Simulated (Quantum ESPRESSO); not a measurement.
# Several settings converged on a (100) slab of BaSnO3 (cut from a parent of space group no. 221; 10 atoms in the cell)

```xyz
10
Lattice="4.1076 0.0000 0.0000 0.0000 4.1076 0.0000 0.0000 0.0000 20.1615" Properties=species:S:1:pos:R:3 pbc="T T T"
Ba     0.0000     0.0000     9.0539
Sn     2.0538     2.0538     7.0000
O      0.0000     2.0538     7.0000
O      2.0538     2.0538     9.0539
O      2.0538     0.0000     7.0000
Ba     0.0000     0.0000    13.1615
Sn     2.0538     2.0538    11.1077
O      0.0000     2.0538    11.1077
O      2.0538     2.0538    13.1615
O      2.0538     0.0000    11.1077
```

Base method: PBEsol, GBRV 1.5 ultrasoft (PBESOL) pseudopotentials (plane waves; Quantum ESPRESSO).

Base settings: ecutwfc = 40 Ry; ecutrho = 200 Ry; occupations = smearing; smearing = fermi-dirac; degauss = 0.00147 Ry; potentials = {Ba: ba_pbesol_v1.uspp.F.UPF, Sn: sn_pbesol_v1.4.uspp.F.UPF, O: o_pbesol_v1.2.uspp.F.UPF}; K_POINTS = automatic 3 3 1 0 0 0; conv_thr = 1e-11 Ry; mixing_beta = 0.4.

The count of work is k-points × plane waves × bands × iterations; it is no time. Core times come from one kind of shared machine, to one figure; runs under 30 s give none.

**The vacuum**

The mesh stays at the base's, so the ladder's end is converged at best in this setting alone.

Only quantities that move along the ladder and can be compared are tabulated; the gap is left out on so coarse a mesh.

```csv
vacuum between outermost atoms (Å),free energy less the last step's (meV/atom),largest difference of a force vector from the last step's (eV/Å),count of work / last,core time / last (rough)
3.0,-98.01,1.221,0.17,0.2
5.0,-11.90,0.449,0.21,0.3
14.0,-1.61,0.095,0.51,0.5
30.0,0.00,0.000,1.0,1
```

Smallest vacuum between outermost atoms (Å) that holds the forces within 0.02 eV/Å: not settled: the last two steps still differ by 0.095 eV/Å, over half the tolerance, so the ladder does not show it.

Smallest vacuum between outermost atoms (Å) that holds the free energy within 5 meV/atom of the last step, with all finer ones: 14.0; the step before is off by 12 meV/atom.

**The k-point mesh**

Only quantities that move along the ladder and can be compared are tabulated.

```tsv
K_POINTS	free energy less the last step's (meV/atom)	largest difference of a force vector from the last step's (eV/Å)	gap on the mesh (eV)	count of work / last	core time / last (rough)
automatic 2 2 1 0 0 0	8.57	0.187	0.111	0.090	0.2
automatic 3 3 1 0 0 0	2.31	0.080	0.450	0.079	0.1
automatic 5 5 1 0 0 0	0.17	0.004	0.306	0.16	0.2
automatic 15 15 1 0 0 0	0.00	0.000	0.180	1.0	1
```

Coarsest K_POINTS that holds the forces within 0.02 eV/Å of the last step, with all finer ones: automatic 5 5 1 0 0 0, at 0.16 of the last step's count of work and about 0.2 of the last step's time; the step before is off by 0.080 eV/Å.

Coarsest K_POINTS that holds the free energy within 5 meV/atom of the last step, with all finer ones: automatic 3 3 1 0 0 0, at 0.079 of the last step's count of work and about 0.1 of the last step's time; the step before is off by 8.6 meV/atom.

**The plane-wave cutoff**

Moved along: ecutrho.

The mesh stays at the base's, so the ladder's end is converged at best in this setting alone.

Only quantities that move along the ladder and can be compared are tabulated; the gap is left out on so coarse a mesh.

```tsv
ecutwfc	free energy less the last step's (meV/atom)	largest difference of a force vector from the last step's (eV/Å)	count of work / last	core time / last (rough)
20 Ry	2418.28	0.169	0.13	0.1
28 Ry	329.57	0.026	0.22	0.2
40 Ry	41.66	0.005	0.35	0.3
80 Ry	0.00	0.000	1.0	1
```

Coarsest ecutwfc that holds the free energy within 5 meV/atom: not settled: the last two steps still differ by 42 meV/atom, over half the tolerance, so the ladder does not show it.

Coarsest ecutwfc that holds the forces within 0.02 eV/Å of the last step, with all finer ones: 40 Ry, at 0.35 of the last step's count of work and about 0.3 of the last step's time; the step before is off by 0.026 eV/Å.

On the base run: the starting cell has typed, rounded lattice constants, without a prior relaxation at this level. The slab is cut from that crystal, and its faces are unrelaxed. Its lattice was rescaled by up to half a per cent. Spin polarisation is off, though cut faces can carry moments; a gap of a slab can lie between surface states. The two faces of this cut differ, and no dipole correction was used. Another mesh or the band path of this cell gives a smaller gap, so this value is not converged in the mesh.
